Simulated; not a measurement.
## Parameter sweep on a (111) slab of TiPbO3 (cut from a parent of space group no. 221; 15 atoms in the cell)

```
PbTiO3
1.0
    5.53057     0.00000     0.00000
    2.76529     4.78962     0.00000
    0.00000     0.00000    21.72890
Ti Pb O
3 3 9
Direct
  0.63860   0.30570   0.36817
  0.30527   0.97237   0.47364
  0.97193   0.63903   0.57910
  0.97193   0.63903   0.42090
  0.63860   0.30570   0.52636
  0.30527   0.97237   0.63183
  0.97193   0.13903   0.42090
  0.47193   0.13903   0.42090
  0.47193   0.63903   0.42090
  0.63860   0.80570   0.52636
  0.13860   0.80570   0.52636
  0.13860   0.30570   0.52636
  0.30527   0.47237   0.63183
  0.80527   0.47237   0.63183
  0.80527   0.97237   0.63183
```

Base run A: PBE, PAW files, self-consistent single point.

Its settings: basis.ecutwfc = 420 eV; kpoints.mp_grid.grid = 3 3 1; hamiltonian.xc = pbe; hamiltonian.pseudopotentials = {kind: paw} (the program's default PAW files); scf.occupations.method = cold; scf.occupations.width = 0.2 eV.

The starting cell comes from a database of computed structures (which also holds hypothetical and non-ambient phases and stackings), without a prior relaxation at this level. The slab is cut from that crystal, and its faces are unrelaxed. Its lattice was rescaled in the plane by a random factor within 2.5 % of one. Spin polarisation is off in run A, and the noncollinear runs B to D ended with zero moments, so a magnetic state, if there is one, was not found. The two faces of this cut differ, and no dipole correction was used. In the base run, forces exceed 1 eV/Å. Without a gap this mesh is coarse (it stands for a supercell whose shortest in-plane vector is 17 Å).

Run A gave: largest force (eV/Å) 6.053.

Runs:
- B: hamiltonian.pseudopotentials: {kind: paw} (the program's default PAW files) → {kind: paw_fr}; magnetization.noncollinear: default → true; magnetization.spin_orbit: default → true [PBE with spin-orbit coupling]
- C: hamiltonian.pseudopotentials: {kind: paw} (the program's default PAW files) → {kind: paw_fr}; magnetization.noncollinear: default → true; magnetization.spin_orbit: default → false
- D: hamiltonian.xc: pbe → lda; hamiltonian.pseudopotentials: {kind: paw} (the program's default PAW files) → {kind: paw_fr}; magnetization.noncollinear: default → true; magnetization.spin_orbit: default → true [LDA (PW92) with spin-orbit coupling, on PAW files made with PBE]

Q: What does run B change against A?

A: The largest force goes from 6.053 to 6.161 eV/Å.

Q: What does run D change against A?

A: The largest force goes from 6.053 to 7.084 eV/Å.

```csv
run,largest force (eV/Å)
A,6.053
B,6.161
C,6.053
D,7.084
```

Keys are those of the program.
